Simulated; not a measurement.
Input and output of a self-consistent single point for Cs2LiBiI6 (Fm-3m, 10 atoms in the cell) (unnamed code).

Computed with PBEsol, default PAW files made with PBE (plane waves; the unnamed code).

```
CELL_PARAMETERS angstrom
      0.00000     6.10585     6.10585
      6.10585     0.00000     6.10585
      6.10585     6.10585     0.00000
ATOMIC_POSITIONS crystal
  Cs 0.75000 0.75000 0.75000
  Cs 0.25000 0.25000 0.25000
  Li 0.50000 0.50000 0.50000
  Bi 0.00000 0.00000 0.00000
  I  0.74677 0.25323 0.25323
  I  0.25323 0.74677 0.74677
  I  0.25323 0.74677 0.25323
  I  0.74677 0.25323 0.74677
  I  0.25323 0.25323 0.74677
  I  0.74677 0.74677 0.25323
```

Reference input (self-consistent single point, DFT, LDA (PW92), plane waves, default PAW files made with PBE): basis.ecutwfc = 420 eV; kpoints.mp_grid.grid = 4 4 4; hamiltonian.xc = lda; hamiltonian.pseudopotentials = {kind: paw} (the program's default PAW files); scf.occupations.method = fixed. This run's input differs from it in these lines:

Unnamed-code input:
```diff
@@ -20,5 +20,5 @@
   mp_grid:
-    grid: [4, 4, 4]
+    grid: [3, 3, 3]
 hamiltonian:
-  xc: lda
+  xc: pbesol
   pseudopotentials:
```

Output, abridged:

```
SCF iter   1: F=—  HF=-68220.682512 eV  |F-HF|=—  |Δ(HF+E_count)|=         —  Δρ=1.70e-3  dr2=2.13e-2  ethr=1.77e-3  ⟨swp⟩=6.0  Hψ=1117  notcnv=0  defer=45
all-band conjugate gradients solve this SCF's bands
preconditioner: auto → Resta (q_TF=auto, 2.236 Å⁻¹)
SCF iter   2: F=—  HF=-68220.675861 eV  |F-HF|=—  |Δ(HF+E_count)|=   6.65e-3  Δρ=1.05e-3  dr2=5.79e-3  ethr=1.54e-5  ⟨swp⟩=4.0  Hψ=680  notcnv=0  defer=46
   [... lines left out ...]
SCF iter   4: F=—  HF=-68220.676441 eV  |F-HF|=—  |Δ(HF+E_count)|=   3.14e-4  Δρ=1.31e-4  dr2=9.81e-5  ethr=5.50e-7  ⟨swp⟩=2.0  Hψ=570  notcnv=0  defer=46
SCF iter   5: F=—  HF=-68220.676661 eV  |F-HF|=—  |Δ(HF+E_count)|=   2.20e-4  Δρ=4.13e-5  dr2=1.62e-5  ethr=7.11e-8  ⟨swp⟩=2.0  Hψ=574  notcnv=0  defer=45
SCF iter   6: F=—  HF=-68220.676660 eV  |F-HF|=—  |Δ(HF+E_count)|=   1.02e-6  Δρ=1.15e-5  dr2=1.29e-6  ethr=1.17e-8  ⟨swp⟩=3.0  Hψ=702  notcnv=0  defer=44
SCF iter   7: F=-68220.676661 eV  HF=-68220.676661 eV  |F-HF|=2.49e-8  |Δ(HF+E_count)|=   4.86e-7  Δρ=2.90e-6  dr2=6.57e-8  ethr=7.25e-11  ⟨swp⟩=19.2  Hψ=2699  notcnv=0
SCF 1 converged in 7 iterations: F = -68220.676661 eV  dr2 = 6.57e-8
Free energy (F): -68220.676661 eV
Internal energy: -68220.676661 eV  (E = F + TS)
E sigma→0 (E₀):  -68220.676661 eV
Fermi energy:    3.502755 eV
--- Forces (eV/Å), atoms counted from 1 ---
  atom   1  Cs    -0.00000000    -0.00000000    -0.00000000
  atom   2  Cs     0.00000000     0.00000000     0.00000000
  atom   3  Li     0.00000000    -0.00000000     0.00000000
  atom   4  Bi    -0.00000000     0.00000000     0.00000000
  atom   5  I     -0.10579867    -0.00000000     0.00000000
  atom   6  I      0.10579867     0.00000000     0.00000000
  atom   7  I     -0.00000000    -0.10579867     0.00000000
  atom   8  I     -0.00000000     0.10579867     0.00000000
  atom   9  I      0.00000000    -0.00000000    -0.10579867
  atom  10  I      0.00000000     0.00000000     0.10579867
--- Stress (GPa, compression-positive) ---
       -1.111870      -0.000000       0.000000
       -0.000000      -1.111870       0.000000
        0.000000       0.000000      -1.111870
  P = ⅓ Tr σ = -1.1119 GPa (-11.119 kbar)
  The stress holds the Pulay correction. Without it, at fixed plane waves, as pw.x and ABINIT print it: P = -1.1255 GPa
```

The run converged in 7 iterations. Against the reference run the pressure goes from -2.00 to -1.11 GPa, the largest force goes from 0.131 to 0.106 eV/Å and the gap on the mesh goes from 1.805 to 1.979 eV. The gap's rise isn't due to the functional alone: the reference run has its lowest conduction level at the zone-boundary point L, which the 3×3×3 mesh leaves out.

The starting cell comes from a database of computed structures (which also holds hypothetical and non-ambient phases and stackings), without a prior relaxation at this level. Spin-orbit coupling is off. The unnamed code's pressure includes its estimate of the finite-basis (Pulay) stress.
